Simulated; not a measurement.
# A computed series for ZnCu2SnSe4: pressure series

Take ZnCu2SnSe4 (space group I-42m, No. 121; a = 5.764 Å, c = 11.521 Å) as the base.

Cell and atoms are relaxed at each pressure.

Levels (PAW, earlier PAW set): PBE (420 eV, no SOC); r2SCAN (500 eV, no spin-orbit coupling).

The base cell above is that of PBE; each level relaxes its own structures.

| case | band gap, PBE | band gap, r2SCAN |
|---|---|---|
| pressure 3 GPa | zero | zero |
| pressure 7 GPa | zero | 0.15 eV |
| pressure 15 GPa | zero | 0.35 eV |
| pressure 30 GPa | 0.19 eV | 0.62 eV |

The two levels differ by at most about 0.42 eV. Near ties aside, they put the cases in the same order.

Load acts through the strain it causes; cell and atoms are relaxed under it. Whether these cells are dynamically stable was not tested. Competing high-pressure phases were not computed. All final runs are without spin polarisation. Gaps under 0.05 eV, about the width of the smearing, are given as zero. A zero or small gap of ZnCu2SnSe4 can be the functional's error rather than a property of the material.
